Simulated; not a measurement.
One hop of interstitial Li in monoclinic HfO2 with all lengths changed by -1 %, charge state +1

System: interstitial Li in monoclinic HfO2 with all lengths changed by -1 % (charge state +1). Level of theory: PBE, PAW (plane waves to 420 eV).

Cell of 96 host sites held at the strained lattice (strain from the relaxed PBE one, atoms relaxed); the Γ point alone; Fermi-Dirac width 0.01 eV, spin-restricted; finite-size errors left in. Static, classical nuclei. Spin-orbit coupling is left out. The charge state is imposed; whether it is stable for some Fermi level was not computed. Sites that were not tried may lie lower, and so may the barriers of other hops.

Barriers: single points on a 2×2×2 k-point mesh shifted by half a step at the bands' geometries.

```csv
Route,Start site over the lowest site run (eV),Hop (Å),Forward barrier (eV),Backward barrier (eV),Neighbours at the start,Neighbours at the saddle,Saddle order,"Forward, on the band's own sampling (eV)"
Li moves alone to another site,0.00,3.34,1.29,1.29,"O at 1.81, O at 1.87, 2 O at 2.07, O at 2.17 Å","O at 1.67, O at 1.70, O at 1.77, O at 1.91 Å",not checked,1.28
```

Paths come from nudged elastic bands with a climbing image.  

The whole set of runs took roughly 2.7 core-hours.
